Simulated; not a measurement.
Take TlBr in the CsCl type structure (space group Pm-3m, No. 221; a = 3.9145 Å) as the base. Axes: x, y, z lie along the cube axes.

Computed with PBEsol, without spin-orbit coupling.

It is then changed as follows: an isotropic linear strain of +1.00 %; the atoms relax in the strained cell.

Problem. Predict the stress tensor and what it implies for the stiffness.

Solution. Stress of the strained cell less that of the base (GPa, compression positive):
```
  -0.74    0.00    0.00
   0.00   -0.74    0.00
   0.00    0.00   -0.74
```

Then B = −ΔP/(ΔV/V₀) with ΔV/V₀ = 0.0303 gives secant stiffness values (nonlinear terms included at this strain): B ≈ 25 GPa.

No phonon test of stability was made.
